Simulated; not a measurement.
What biaxial strain +1.50 %, plane normal [111], relaxed out of plane does to CsPbCl3

The parent structure is CsPbCl3 in the cubic perovskite structure (space group Pm-3m, No. 221; a = 5.521 Å). Axes: x, y, z lie along the cube axes.

Modification: biaxial strain +1.50 %, plane normal [111], relaxed out of plane (Cartesian); in-plane vectors clamped, the third vector and the atoms free.

Computed with LDA (PAW, no spin-orbit coupling). k-mesh 6×6×6 (Γ-centred); smearing 0.05 eV (Fermi–Dirac).

The space group changes from Pm-3m (No. 221) to R-3m (No. 166) and the shortest interatomic distance increases by 0.0072 Å, from 2.760 Å to 2.768 Å. The energy goes up by 1.0 meV/atom and the pressure (mean of the normal stresses, compression positive) goes from zero to -0.21 GPa. The band gap drops by 0.08 eV (1.53 eV → 1.45 eV) and the gap character comes out as direct at T. The electron mass comes out as 0.16 mₑ out of plane, 0.30 mₑ in plane (at T, which is R of the cubic zone) and the conduction-band valleys at R and Γ (energy above the VBM, named in the base's zone) go from R along ⟨111⟩ 1.53 eV; Γ 2.75 eV to R along [111] 1.45 eV; Γ 2.80 eV. The out-of-plane strain is -2.26 % and the ratio −ε⊥/ε∥ amounts to 1.51. The mean in-plane stress (compression positive) amounts to -0.3 GPa.

Final structure (turned so that z lies along the plane normal):

```yaml
crystal:
  lattice:
    - [7.92479, 0.00000, 0.00000]
    - [3.96239, 6.86307, 0.00000]
    - [3.96239, -2.28769, 3.11536]
  atoms:
    - { symbol: Cs, position: [0.00000, 0.00000, 0.00000] }
    - { symbol: Pb, position: [0.00000, 0.50000, 0.50000] }
    - { symbol: Cl, position: [0.50000, 0.00000, 0.00000] }
    - { symbol: Cl, position: [0.00000, 0.50000, 0.00000] }
    - { symbol: Cl, position: [0.50000, 0.50000, 0.00000] }
```

With Pb present, leaving out spin-orbit coupling can change the band edges. Effective masses come from finite differences of ±0.01 Å⁻¹. Whether these cells are dynamically stable was not tested. Many cubic perovskites are stable only at high temperature; tilts and polar distortions were not tested. This is not the structure that CsPbCl3 has at room temperature and ambient pressure. k-point labels follow each cell's own Brillouin zone.
